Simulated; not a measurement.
Li2S: energy against strain

Li2S (antifluorite, Fm-3m, 15.069 Å³/atom at rest) under an equal strain ε in the (111) plane with the normal axis free, as in a coherent film. PBEsol in a plane-wave DFT program (PAW, default set), 420 eV, 10×10×10 Γ-centred mesh, Fermi-Dirac smearing 0.05 eV; ions are relaxed within the symmetry of each cell.

Here s stands for strain and y for E less E0.

| strain (%) | E less E0 (meV/atom) |
|---|---|
| -2.50 | ? |
| -1.25 | 1.50 |
| -0.83 | 0.65 |
| -0.42 | 0.17 |
| 0.00 | 0.00 |
| 0.42 | 0.16 |
| 0.83 | 0.62 |
| 1.25 | 1.40 |

Fit y of the 7 rows that show it with a parabola. Least squares gives y = 0.000 - 0.0317·s + 0.9275·s². Residuals (row less fit): 0.011, -0.015, -0.007, 0.000, 0.010, 0.007, -0.010; standard error 0.013 (degrees of freedom: 4). Twice the quadratic coefficient over the volume, 2 × 0.9275 meV × 10⁴ × 0.1602 / 15.069 Å³, is twice the biaxial elastic modulus of this plane = 197 ± 1.7 GPa.

Problem. Estimate the missing y (s = -2.50); what did the run itself give?

Solution. y = 0.000 - 0.0317 × (-2.50) + 0.9275 × (-2.50)² = 5.876 meV/atom. The calculation gives 6.16 meV/atom, 0.284 meV/atom above the prediction (4.6 % of the range of y in the table). The row lies outside the fitted rows, so this is an extrapolation. From the scatter of the fitted rows alone, a prediction at this place has a standard error of 0.049 meV/atom, so the miss is 5.8 times that.

One order more, fitted to all 13 runs of the series, follows each within 0.01, so the miss is the next term of a smooth law. Rows are the converged runs of the series near zero and its far end; series whose fitted rows scatter by over a few per cent of the range, as at a crossing or softening among them, aren't shown in this form. Most that stay on the fit to the last digits aren't either.
